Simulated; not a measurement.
Take MoSe₂ in the 2H-MoS2 type structure (space group P6_3/mmc, No. 194; a = 3.277 Å, c = 12.732 Å; layered, stacked along the Cartesian z axis) as the base.

The change: a free-standing slab of 1 layer (3 atoms, 3 a layer) is cut normal to the stacking axis, with 15 Å of vacuum and the in-plane cell relaxed.

Levels (PAW): PBE-D3(BJ) (420 eV, scalar-relativistic without spin-orbit coupling); r2SCAN (500 eV, no spin-orbit coupling); HSE06 (420 eV, without spin-orbit coupling); PBE+SOC (420 eV, with spin-orbit coupling).

One geometry, relaxed with PBE-D3(BJ), under each level:

Notes on the quantities. electron mass: in plane; hole mass: in plane.

```tsv
level	band gap	lowest conduction level above the VBM at special points	electron mass	hole mass
PBE-D3(BJ)	1.55 eV	K 1.55 eV; M 1.97 eV; Γ 2.92 eV	0.56 mₑ (at K)	0.65 mₑ (at K)
r2SCAN	1.65 eV	K 1.65 eV; M 2.09 eV; Γ 3.06 eV	0.55 mₑ (at K)	0.63 mₑ (at K)
HSE06	2.01 eV	K 2.01 eV; M 2.55 eV; Γ 3.59 eV	–	–
PBE+SOC	1.45 eV	K 1.45 eV; M 1.87 eV; Γ 2.69 eV	0.52 mₑ (at K)	0.60 mₑ (at K)
```

Single points use the geometry relaxed with PBE-D3(BJ). HSE06 gaps are upper bounds (no full band path). Differences between runs with and without spin-orbit coupling are approximate. Masses are band curvatures over ±0.01 Å⁻¹ around the edge. Whether these cells are dynamically stable was not tested. Labels are those of the standard path for the cell's own space group.
